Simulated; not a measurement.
## PBE-D3(BJ) against PBEsol-D3(BJ): SnSe, pressure 45 GPa

Start from SnSe in the GeS type structure (space group Pnma, No. 62; a = 11.492 Å, b = 4.169 Å, c = 4.385 Å; layered, stacked along the Cartesian x axis).

(Cell as relaxed with PBE-D3(BJ).)

Levels (PAW, earlier PAW set): PBE-D3(BJ) (420 eV, scalar-relativistic without spin-orbit coupling); PBEsol-D3(BJ) (420 eV, no SOC).

Each level relaxes its own structure.

```csv
base,PBE-D3(BJ),PBEsol-D3(BJ)
volume per atom,26.26 Å³,24.45 Å³
```

Now apply this change: a hydrostatic pressure of 45 GPa.

```tsv
quantity	PBE-D3(BJ)	PBEsol-D3(BJ)
shortest interatomic distance	2.547 Å	2.528 Å
space group	Cmcm (No. 63)	Cmcm (No. 63)
```

PBE-D3(BJ)'s shortest interatomic distance lies 0.019 Å above PBEsol-D3(BJ)'s (0.8 %); the two agree on the space group. Neither level is exact; PBEsol-D3(BJ) is the comparison here, not a measurement.

The mesh was chosen for an insulator and is coarse for the gapless case. Load acts through the strain it causes; cell and atoms are relaxed under it. No phonon test of stability was made. Competing high-pressure phases were not computed. The final runs are not spin-polarised. At both levels the structure changes from Pnma at zero pressure to Cmcm at 45 GPa, so the compressed cell is another form of SnSe. The D3 term's C6 switches between coordination references near this geometry, which can add small steps to energies.
